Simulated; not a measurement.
# corundum: the defect N on the O site + 1 H

Calculation: PBE, PAW (plane waves to 420 eV). Details: 120-site cell; 2×2×2 Γ-centred k-points; start: the O site; H antibonding at the dopant; not converged in cell size; flagged in the runs: a host whose relaxation on this sampling wasn't shown to rest.

Neighbours after relaxation, in Å: of the N atom: H 1.03, Al 1.90, Al 1.93, Al 2.02, Al 2.05; of the H atom: N 1.03, O 1.87, Al 1.99, Al 2.01, O 2.24, O 2.27, Al 2.30.

Formation energies E_f are those of the neutral cell. Chemical conditions: Al-rich (Δμ(O) = -4.96 eV, Δμ(N) = -2.74 eV, Δμ(H) = -0.003 eV, bounded by wurtzite AlN, AlH3 (R-3c); only phases computed here count, gases as isolated molecules at 0 K). Reference phases: H: H2 molecule in a box, N: N2 molecule in a box, O: O2 molecule in a box.

The name describes the start; the neighbours show where the atoms ended.

```json
[
 {"charge": "0", "moment (μB)": "not spin-polarised", "point group": "C1", "largest move off a lattice site (Å)": "0.11", "E_f, Al-rich (eV)": "1.61"}
]
```

Point groups are those of the whole cell at tolerances of 0.03 and 0.1 Å ("near" where only the looser one holds); none is given for unsettled states.

No other site or start that was run ended lower by more than 0.1 eV.

Flagged in the runs: a host whose relaxation on this sampling wasn't shown to rest.
